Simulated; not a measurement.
Subject: the energy of Ga8Ir4O18 over a mix of an Ir-richer and a Ga-richer oxide. All three are hypothetical ordered cells of the corundum type, with Ga and Ir sharing the metal sites; the pure end members Ga2O3 and Ir2O3 don't enter. Reaction: 1/4 GaIr5O9 (P3) + 3/4 Ga5IrO9 (P-3) → Ga4Ir2O9 (P3). Negative: the products are lower in energy. The value is per atom of the right-hand side.

Ga4Ir2O9 (P3), 30 atoms in the cell; this is a cell whose start was taken from, or built on, an entry of a structure database, and that this text hasn't matched to a measured one; spin state with PBE: run without spin, k-point mesh 8×8×3 on the run's own vectors.
```yaml
crystal:
  lattice:
    - [5.14438, 0.00000, 0.00000]
    - [-2.57219, 4.45517, 0.00000]
    - [0.00000, 0.00000, 13.77375]
  atoms:
    - { symbol: Ga, position: [0.66667, 0.33333, 0.18442] }
    - { symbol: Ir, position: [0.00000, 0.00000, 0.15345] }
    - { symbol: Ga, position: [0.33333, 0.66667, 0.30803] }
    - { symbol: Ga, position: [0.33333, 0.66667, 0.02740] }
    - { symbol: Ga, position: [0.33333, 0.66667, 0.51630] }
    - { symbol: Ir, position: [0.66667, 0.33333, 0.48180] }
    - { symbol: Ga, position: [0.00000, 0.00000, 0.64963] }
    - { symbol: Ga, position: [0.00000, 0.00000, 0.35777] }
    - { symbol: Ga, position: [0.00000, 0.00000, 0.85680] }
    - { symbol: Ir, position: [0.33333, 0.66667, 0.82157] }
    - { symbol: Ga, position: [0.66667, 0.33333, 0.97718] }
    - { symbol: Ir, position: [0.66667, 0.33333, 0.68249] }
    - { symbol: O, position: [0.66032, 0.03124, 0.08194] }
    - { symbol: O, position: [0.99496, 0.30747, 0.24961] }
    - { symbol: O, position: [0.96876, 0.62909, 0.08194] }
    - { symbol: O, position: [0.69253, 0.68749, 0.24961] }
    - { symbol: O, position: [0.37091, 0.33968, 0.08194] }
    - { symbol: O, position: [0.31251, 0.00504, 0.24961] }
    - { symbol: O, position: [0.32549, 0.36542, 0.41264] }
    - { symbol: O, position: [0.66648, 0.64528, 0.58073] }
    - { symbol: O, position: [0.63458, 0.96007, 0.41264] }
    - { symbol: O, position: [0.35472, 0.02120, 0.58073] }
    - { symbol: O, position: [0.03993, 0.67451, 0.41264] }
    - { symbol: O, position: [0.97880, 0.33352, 0.58073] }
    - { symbol: O, position: [0.00099, 0.70294, 0.75055] }
    - { symbol: O, position: [0.32998, 0.97472, 0.91893] }
    - { symbol: O, position: [0.29706, 0.29804, 0.75055] }
    - { symbol: O, position: [0.02528, 0.35526, 0.91893] }
    - { symbol: O, position: [0.70196, 0.99901, 0.75055] }
    - { symbol: O, position: [0.64474, 0.67002, 0.91893] }
```

GaIr5O9 (P3), 30 atoms in the cell; this is a cell whose start was taken from, or built on, an entry of a structure database, and that this text hasn't matched to a measured one; spin state with PBE: run without spin, k-point mesh 8×8×3 on the run's own vectors.
```xyz
30
Lattice="5.2413 0.0000 0.0000 -2.6206 4.5391 0.0000 0.0000 0.0000 13.9821" Properties=species:S:1:pos:R:3 pbc="T T T"
Ga     0.0000     0.0000     2.6763
Ir     0.0000     3.0261     2.1177
Ir     2.6206     1.5130     4.3876
Ir     2.6206     1.5130     0.2515
Ir     2.6206     1.5130     7.1840
Ir     0.0000     0.0000     6.7245
Ir     0.0000     3.0261     9.0642
Ga     0.0000     3.0261     4.9147
Ir     0.0000     3.0261    11.9022
Ir     2.6206     1.5130    11.4217
Ir     0.0000     0.0000    13.8169
Ir     0.0000     0.0000     9.5477
O     -1.8543     3.1811     1.2169
O     -0.8254     4.3700     3.4910
O      0.7929     1.3427     1.2169
O     -0.7512     1.6392     3.4910
O      1.0614     4.5544     1.2169
O      1.5766     3.0689     3.4910
O      3.3757     0.1201     5.7603
O     -0.7966     1.3487     8.1203
O      3.4494     2.8633     5.7603
O      1.8510     3.1748     8.1203
O      1.0369     1.5556     5.7603
O     -1.0543     4.5546     8.1203
O      0.7780     1.6724    10.4795
O      1.8398     2.8721    12.8397
O      0.7833     4.3767    10.4795
O      1.8341     0.1573    12.8397
O     -1.5613     3.0291    10.4795
O      4.1880     1.5097    12.8397
```

Ga5IrO9 (P-3), 30 atoms in the cell; this is a cell whose start was taken from, or built on, an entry of a structure database, and that this text hasn't matched to a measured one; spin state with PBE: run without spin, k-point mesh 8×8×3 on the run's own vectors.
```
CELL_PARAMETERS angstrom
      5.10491     0.00000     0.00000
     -2.55245     4.42098     0.00000
      0.00000     0.00000    13.69960
ATOMIC_POSITIONS crystal
  Ga 0.00000 0.00000 0.86014
  Ga 0.33333 0.66667 0.81156
  Ga 0.66667 0.33333 0.97693
  Ga 0.66667 0.33333 0.68312
  Ga 0.66667 0.33333 0.18844
  Ga 0.00000 0.00000 0.13986
  Ga 0.33333 0.66667 0.31688
  Ga 0.33333 0.66667 0.02307
  Ga 0.33333 0.66667 0.52409
  Ga 0.66667 0.33333 0.47591
  Ir 0.00000 0.00000 0.65567
  Ir 0.00000 0.00000 0.34433
  O  0.99443 0.68665 0.75369
  O  0.33311 0.96901 0.91781
  O  0.31335 0.30778 0.75369
  O  0.03099 0.36410 0.91781
  O  0.69222 0.00557 0.75369
  O  0.63590 0.66689 0.91781
  O  0.66689 0.03099 0.08219
  O  0.00557 0.31335 0.24631
  O  0.96901 0.63590 0.08219
  O  0.68665 0.69222 0.24631
  O  0.36410 0.33311 0.08219
  O  0.30778 0.99443 0.24631
  O  0.33897 0.36972 0.41681
  O  0.66103 0.63028 0.58319
  O  0.63028 0.96925 0.41681
  O  0.36972 0.03075 0.58319
  O  0.03075 0.66103 0.41681
  O  0.96925 0.33897 0.58319
```

Plane-wave PAW calculations with the program, its default PAW set, cutoff 420 eV. The structures are at rest with PBE; other levels are single points on them. HSE06 runs on coarser k-point meshes, mended by the PBE difference between the two meshes. Neutral cells; Fermi-Dirac smearing of at most 0.05 eV in the solids, energies taken to zero width. The lattices are those relaxed with PBE, so at other levels the solids can be strained, which adds to the spread. Larger cells are relaxed from a start prepared with the learned potential CHGNet, on a coarser mesh till forces fall under 0.03 eV/Å, which some starts already meet. A dispersion term (D3(BJ), or D4 for r2SCAN) was computed beside these levels and is taken off wherever the name lacks it. The PAW files were made for PBE and serve at the other functionals too. Space groups of crystals are read within 0.01 Å. No zero-point or thermal terms. The structures are the rest points that the relaxations reached, not proven lowest. Spin-orbit coupling is left out. The d electrons get no Hubbard U.

Question: What is the computed value (PBE)?

Answer: 7 meV/atom, for 1/4 GaIr5O9 (P3) + 3/4 Ga5IrO9 (P-3) → Ga4Ir2O9 (P3).

Question: How does the value move with the functional?

Answer: 
```csv
Method,value (meV/atom),less PBE
HSE06,3,-4
```

The levels shown span only 4 meV/atom, too little to tell them apart.
